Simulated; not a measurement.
BaS₃ (P-42₁m, No. 113) was calculated with LDA (plane waves, PAW).

Run with plane-wave cutoff 520 eV, 6×6×8 k mesh (along the axes of the cell as run), Fermi–Dirac smearing 0.01 eV, scalar-relativistic PAW data made under PBE.

Cell (relaxed at this level):

```cif
data_Ba2S6
_chemical_formula_sum 'Ba2 S6'
_space_group_name_H-M_alt 'P 1'
_space_group_IT_number 1
_cell_length_a 6.71206
_cell_length_b 6.71206
_cell_length_c 4.04194
_cell_angle_alpha 90.000
_cell_angle_beta 90.000
_cell_angle_gamma 90.000
loop_
_space_group_symop_operation_xyz
  'x, y, z'
loop_
_atom_site_label
_atom_site_type_symbol
_atom_site_fract_x
_atom_site_fract_y
_atom_site_fract_z
_atom_site_occupancy
Ba1 Ba 0.00000 0.00000 0.00000 1
Ba2 Ba 0.50000 0.50000 0.00000 1
S1 S 0.00000 0.50000 0.20487 1
S2 S 0.50000 0.00000 0.79513 1
S3 S 0.18294 0.31706 0.48562 1
S4 S 0.68294 0.18294 0.51438 1
S5 S 0.31706 0.81706 0.51438 1
S6 S 0.81706 0.68294 0.48562 1
```

Problem. What does this level give for the bulk modulus, band gap and pressure derivative B′ of the bulk modulus?

Solution. 
- bulk modulus = 46.9 GPa
- band gap = 1.28 eV
- pressure derivative B′ of the bulk modulus = 4.7

Note: the volume lies 7 % below that of the published cell; the bulk modulus comes from volumes at which shape and atoms were relaxed.

Spin–orbit coupling is not included.

Cost on a shared machine: about 18 core-minutes (a rough figure).
